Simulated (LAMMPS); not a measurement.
An MD run on Al (fcc), a cell 117 Å long along the (110) normal (4800 atoms) with 56 % of it melted and the whole then held at 650 K and zero normal pressure.

Method: classical MD, pair style eam/alloy, file AlCu.eam.alloy; code LAMMPS.

```
t (ps)  crystalline share
------  -----------------
0.000               0.442
3.000               0.476
6.000               0.509
9.000               0.537
12.00               0.569
15.00               0.612
18.00               0.629
21.00               0.666
24.00               0.695
27.00               0.716
30.00               0.758
33.00               0.786
36.00               0.831
39.00               0.851
42.00               0.869
45.00               0.928
```

Q: Extract the interface speed (growth positive), the direction.

A: The speed of each of the two interfaces is the slope of the share times half the cell length. interface speed (growth positive): 61 ± 2 m/s; direction: the crystal grows.
